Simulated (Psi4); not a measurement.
Psi4 1.11, HF/def2-tzvp: Al(H)2(Cl)(NH3) (N.[AlH2][Cl]), 8 atoms. The geometry is a generated start, not checked to be a minimum at this level.

task: energy
method: scf
basis: def2-tzvp
memory: 3 GB
maxiter: 100
keys of the molecule block: symmetry c1
scf_type: df (default)
e_convergence: 1e-06 (default)
d_convergence: 1e-06 (default)
basis functions: 135

```xyz
8

Al    -0.5038     0.3274     0.8920
H      0.0337    -0.7164     1.9127
H     -1.9714     0.1855     0.4122
Cl     0.2744     2.2099     0.9917
N      0.4208    -0.4107    -0.8283
H      0.0465     0.0535    -1.6538
H      0.2754    -1.4117    -0.9312
H      1.4244    -0.2373    -0.7952
```

With the defaults (damping_percentage = 0, guess = auto, which took SAD, soscf = false, soscf_start_convergence = 0.01, level_shift = 0, level_shift_cutoff = 0.01, diis = true, scf_initial_accelerator = adiis, diis_max_vecs = 10) it converges in 7 SCF iterations. One run each on 2 threads, with these changes:
- damping_percentage = 60
- guess = sap
- guess = sapgau
- diis_max_vecs = 20
- level_shift = 0.1, level_shift_cutoff = 0.001
- damping_percentage = 20
- damping_percentage = 60, diis = false, scf_initial_accelerator = none
- soscf = true, soscf_start_convergence = 0.1
- guess = huckel

Q: Name the settings that don't reach the solution of the defaults.

A: No convergence: damping_percentage = 60 (the run ends without SCF convergence in 100 iterations). The rest reach the solution of the defaults.

```json
[
 {"setting": "soscf = true, soscf_start_convergence = 0.1", "SCF iterations": "5", "JK calls": "16", "end": "same solution"},
 {"setting": "the defaults", "SCF iterations": "7", "JK calls": "8", "end": "same solution"},
 {"setting": "level_shift = 0.1, level_shift_cutoff = 0.001", "SCF iterations": "7", "JK calls": "8", "end": "same solution"},
 {"setting": "diis_max_vecs = 20", "SCF iterations": "7", "JK calls": "8", "end": "same solution"},
 {"setting": "guess = sapgau", "SCF iterations": "8", "JK calls": "8", "end": "same solution"},
 {"setting": "guess = sap", "SCF iterations": "8", "JK calls": "8", "end": "same solution"},
 {"setting": "guess = huckel", "SCF iterations": "8", "JK calls": "34", "end": "same solution"},
 {"setting": "damping_percentage = 20", "SCF iterations": "14", "JK calls": "15", "end": "same solution"},
 {"setting": "damping_percentage = 60, diis = false, scf_initial_accelerator = none", "SCF iterations": "27", "JK calls": "28", "end": "same solution"},
 {"setting": "damping_percentage = 60", "SCF iterations": "100", "JK calls": "101", "end": "no convergence"}
]
```

An SOSCF iteration holds several JK calls; a Hückel guess adds calls on atoms.
